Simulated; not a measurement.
Starting geometry of a relaxation of a model of amorphous Ni₃₈P₁₀, as a machine-learned potential (CHGNet) left it. It is a model cell: composition and starting density were chosen by hand, and all elements were melted together.

```xyz
48
Lattice="8.0981 0.0000 0.0000 0.0000 8.0981 0.0000 0.0000 0.0000 8.0981" Properties=species:S:1:pos:R:3 pbc="T T T"
Ni     7.4143     4.6275     0.3296
Ni     2.2902     7.8406     1.4065
Ni     6.1155     8.0436     2.4660
Ni     3.9268     7.7781     3.4831
Ni     0.7868     1.3376     7.9996
Ni     6.7817     1.8917     1.1900
Ni     0.8344     5.7726     4.6620
Ni     5.0504     5.8131     2.4539
Ni     3.4543     4.8596     6.3720
Ni     5.0370     6.6919     5.4327
Ni     7.4088     7.6993     4.5465
Ni     1.5690     0.1244     3.8034
Ni     3.3287     7.0457     7.4215
Ni     5.2930     0.4879     7.5897
Ni     3.5694     3.7665     2.3732
Ni     1.4553     5.7842     0.2940
Ni     6.8680     4.0316     2.5976
Ni     5.6161     1.2015     4.9590
Ni     8.0529     6.2550     2.3877
Ni     5.1542     3.6971     0.5801
Ni     1.1500     7.4730     6.4201
Ni     0.9173     4.1644     6.5820
Ni     3.2004     0.6326     5.7750
Ni     6.8853     2.5484     7.0052
Ni     4.9167     4.1069     4.4462
Ni     3.4100     2.0376     3.9248
Ni     0.6652     1.7682     5.5679
Ni     1.7127     2.0574     2.0698
Ni     4.4382     2.5826     6.6247
Ni     7.2666     6.0173     6.3812
Ni     7.6271     1.8433     3.4714
Ni     2.5665     3.3574     0.1330
Ni     2.4455     5.8305     2.8399
Ni     7.2716     3.8262     5.0029
Ni     5.4311     6.0981     8.0344
Ni     4.2490     1.4127     1.5736
Ni     1.4206     3.5926     3.9045
Ni     7.4618     7.4033     0.3163
P      5.7521     4.4185     6.6122
P      7.2281     0.3982     6.5366
P      0.2206     0.3733     2.0125
P      2.8138     6.6380     5.0610
P      3.5696     5.3985     0.8398
P      5.4672     2.3745     3.0651
P      2.9959     1.1458     7.9263
P      6.6041     5.7267     4.0774
P      1.0009     4.1644     1.7610
P      2.5067     2.9322     5.7549
```

These are PBE, scalar-relativistic without spin-orbit coupling (plane waves to 420 eV, PAW) values and carry that method's errors. Sampling: one k-point at (1/4, 1/4, 1/4); Fermi-Dirac width 0.1 eV; no spin polarisation. One k-point is coarse where levels lie close to the Fermi energy, as here: forces can move by some tenths of an eV/Å on a denser mesh. The cell may change its volume and shape.

Neighbours within Ni-Ni 3.04 Å, Ni-P 2.70 Å, P-P 2.57 Å count as bonded.

Question: What does the relaxation do?

Answer: The energy falls by 26 meV/atom in 34 steps, and the largest force component goes from 0.50 to 0.008 eV/Å. Self-consistency was reached. The volume changes by +1.2 %, to 537.4 Å³ (the energy change holds a step of up to some meV/atom where a fresh plane-wave basis is taken at the new cell). Stress components of up to 0.0 GPa stay. Mean coordination at one set of cut-offs (metal atoms count anions alone where O, N, F or Cl are present): Ni 11.92 to 12.05, P 8.90 to 8.60.

Question: Which 6 atoms move most, and how (Å, apart from the cell's own change and a common shift)?

Answer: 
```
atom     dx     dy     dz
----  -----  -----  -----
P47   -0.74  -0.89  -0.05
Ni2    0.48  -0.52   0.60
Ni32  -0.38   0.37   0.64
P45    0.34   0.75   0.04
Ni13  -0.25   0.65   0.40
P41    0.35  -0.69   0.00
```
